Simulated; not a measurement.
Start from CdIn2Te4 (space group I-4, No. 82; a = 6.234 Å, c = 12.420 Å). Axes: x, y, z lie along a, b, c of the conventional cell.

Calculations: PBEsol (plane waves to 420 eV, PAW, no spin-orbit coupling).

Perturbation: an isotropic linear strain of −3.00 %; the atoms relax in the strained cell.

Q: Predict the stress tensor and what it implies for the stiffness.

A: Stress of the strained cell less that of the base (GPa, compression positive):
```
   3.15    0.00    0.00
   0.00    3.15    0.00
   0.00    0.00    3.28
```

Then B = −ΔP/(ΔV/V₀) with ΔV/V₀ = -0.0873 gives secant stiffness values (nonlinear terms included at this strain): B (at held cell shape, above the free-shape value) ≈ 37 GPa.

As a check, the harmonic strain energy −½ V₀ Δσ:ε is 31 meV/atom; the computed energy rise is 27 meV/atom.

No phonon test of stability was made.

The program is a first-principles code.
